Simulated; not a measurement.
# A computed series for Bi: response to strain

Base system: Bi (space group R-3m, No. 166; relaxed with 0.1 eV smearing).

```yaml
crystal:
  lattice:
    - [2.23652, 1.29126, 3.75518]
    - [-2.23652, 1.29126, 3.75518]
    - [0.00000, -2.58251, 3.75518]
  atoms:
    - { symbol: Bi, position: [0.24017, 0.24017, 0.24017] }
    - { symbol: Bi, position: [0.75983, 0.75983, 0.75983] }
```

Cartesian axes are those of the cell as printed.

Strains are applied to the cell and any free atomic positions relax; under biaxial strain the out-of-plane vector relaxes too.

The values are results of PBEsol-D3(BJ), PAW, 420 eV (no SOC), earlier PAW set, not measurements.

Notes on the quantities. energy relative to the base: free energy F; pressure: mean of the normal stresses, compression positive.

```tsv
case	energy relative to the base	pressure	shortest interatomic distance
base	0 meV/atom	0.0 GPa	5.797 bohr
biaxial strain −4.80 %, plane normal [001], relaxed out of plane	+21 meV/atom	1.1 GPa	5.812 bohr
biaxial strain −3.28 %, plane normal [001], relaxed out of plane	+12 meV/atom	1.0 GPa	5.781 bohr
biaxial strain +3.97 %, plane normal [001], relaxed out of plane	+15 meV/atom	-0.6 GPa	6.024 bohr
isotropic strain +4.80 %	?	?	5.912 bohr
uniaxial strain ε_xx = −2.77 %	+6.3 meV/atom	1.5 GPa	5.736 bohr
uniaxial strain ε_yy = +1.99 %	+3.1 meV/atom	-1.0 GPa	5.789 bohr
uniaxial strain ε_zz = +2.54 %	+3.4 meV/atom	-1.0 GPa	5.800 bohr
```

**Question.** What belongs in the blanks?

**Answer.** 
- isotropic strain +4.80 %, energy relative to the base: +84 meV/atom
- isotropic strain +4.80 %, pressure: -4.8 GPa

Stability against distortions was not tested.
